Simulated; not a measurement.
Consider these faces of bulk 2H MoTe2, relaxed from ideal cuts in 1x1 cells: (0001), (10-10), (10-11).

Level of theory: PBE with D3(BJ) dispersion (plane waves to 420 eV, PAW).

Q: Put the candidates in order of surface energy, lowest first, for PBE with D3(BJ) dispersion.

A: (0001) (0.31 J/m²), (10-11) (1.01 J/m²), (10-10) (1.36 J/m²)
